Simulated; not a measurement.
We consider rock-salt TaC, described by revPBE (plane waves, PAW).

Total energies, extrapolated to zero smearing (they compare only within this program, potentials and cutoff):

```json
[
 {"system": "rock-salt TaC, relaxed", "energy (eV/atom)": "-5097.1086"},
 {"system": "bcc Ta", "energy (eV/atom)": "-9941.1848"},
 {"system": "graphite", "energy (eV/atom)": "-251.9025"}
]
```

Task: Work out the enthalpy of formation per atom.

Result: ΔH_f ≈ ΔE = -5097.1086 − [1 × (-9941.1848) + 1 × (-251.9025)]/2 = -0.565 eV/atom (0 K, no vibrations). The reference value is -0.747 eV/atom (measured, 298 K, copied from a table, unchecked, no zero-point or thermal correction; as tabulated in Wang et al. (2021), doi:10.1038/s41598-021-94550-5), a difference of +0.182 eV/atom.

revPBE lacks dispersion, so graphite's layers drift far apart here (c = 10.85 Å), and its energy misses nearly all of the binding between layers.

Spin–orbit coupling is left out; its size isn't shown.

The PAW data were made under PBE.
